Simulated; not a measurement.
A structure of (SrTiO3)4/(SrZrO3)4 cubic perovskite (001) superlattice on SrTiO3 +2.0% (SrZrO3 held in this type, which need not be the stable form; untilted and non-polar, as the cell's symmetry holds it, where a distortion can lie lower) off equilibrium:

```
CELL_PARAMETERS angstrom
      4.01520     0.00000     0.00000
      0.00000     4.01520     0.00000
      0.00000     0.00000    32.61351
ATOMIC_POSITIONS crystal
  Sr 0.00000 0.00000 0.00000
  O  0.50000 0.50000 0.00000
  Ti 0.50000 0.50000 0.05951
  O  0.50000 0.00000 0.05951
  O  0.00000 0.50000 0.05951
  Sr 0.00000 0.00000 0.11901
  O  0.50000 0.50000 0.11901
  Ti 0.50000 0.50000 0.17852
  O  0.50000 0.00000 0.17852
  O  0.00000 0.50000 0.17852
  Sr 0.00000 0.00000 0.23802
  O  0.50000 0.50000 0.23802
  Ti 0.50000 0.50000 0.29753
  O  0.50000 0.00000 0.29753
  O  0.00000 0.50000 0.29753
  Sr 0.00000 0.00000 0.35703
  O  0.50000 0.50000 0.35703
  Ti 0.50000 0.50000 0.41654
  O  0.50000 0.00000 0.41654
  O  0.00000 0.50000 0.41654
  Sr 0.00000 0.00000 0.47604
  O  0.50000 0.50000 0.47604
  Zr 0.50000 0.50000 0.54154
  O  0.50000 0.00000 0.54154
  O  0.00000 0.50000 0.54154
  Sr 0.00000 0.00000 0.60703
  O  0.50000 0.50000 0.60703
  Zr 0.50000 0.50000 0.67253
  O  0.50000 0.00000 0.67253
  O  0.00000 0.50000 0.67253
  Sr 0.00000 0.00000 0.73802
  O  0.50000 0.50000 0.73802
  Zr 0.50000 0.50000 0.80352
  O  0.50000 0.00000 0.80352
  O  0.00000 0.50000 0.80352
  Sr 0.00000 0.00000 0.86901
  O  0.50000 0.50000 0.86901
  Zr 0.50000 0.50000 0.93451
  O  0.50000 0.00000 0.93451
  O  0.00000 0.50000 0.93451
```

These are PBE (plane waves to 420 eV, PAW) values and carry that method's errors. No spin–orbit coupling; the runs are not spin-polarised. Its k-point mesh 6×6×1, Fermi–Dirac width 0.01 eV.

What forces act on the atoms (eV/Å, in the order given), and what is the pressure?


```
atom     Fx     Fy      Fz
----  -----  -----  ------
Sr1   0.000  0.000   0.211
O2    0.000  0.000  -0.096
Ti3   0.000  0.000  -0.190
O4    0.000  0.000  -0.024
O5    0.000  0.000  -0.024
Sr6   0.000  0.000   0.026
O7    0.000  0.000   0.038
Ti8   0.000  0.000  -0.002
O9    0.000  0.000  -0.002
O10   0.000  0.000  -0.002
Sr11  0.000  0.000   0.000
O12   0.000  0.000   0.000
Ti13  0.000  0.000   0.002
O14   0.000  0.000   0.002
O15   0.000  0.000   0.002
Sr16  0.000  0.000  -0.026
O17   0.000  0.000  -0.038
Ti18  0.000  0.000   0.190
O19   0.000  0.000   0.024
O20   0.000  0.000   0.024
Sr21  0.000  0.000  -0.211
O22   0.000  0.000   0.096
Zr23  0.000  0.000   0.142
O24   0.000  0.000   0.017
O25   0.000  0.000   0.017
Sr26  0.000  0.000  -0.020
O27   0.000  0.000  -0.033
Zr28  0.000  0.000   0.001
O29   0.000  0.000   0.001
O30   0.000  0.000   0.001
Sr31  0.000  0.000   0.000
O32   0.000  0.000   0.000
Zr33  0.000  0.000  -0.001
O34   0.000  0.000  -0.001
O35   0.000  0.000  -0.001
Sr36  0.000  0.000   0.020
O37   0.000  0.000   0.033
Zr38  0.000  0.000  -0.142
O39   0.000  0.000  -0.017
O40   0.000  0.000  -0.017
```

Pressure: 3.53 GPa.
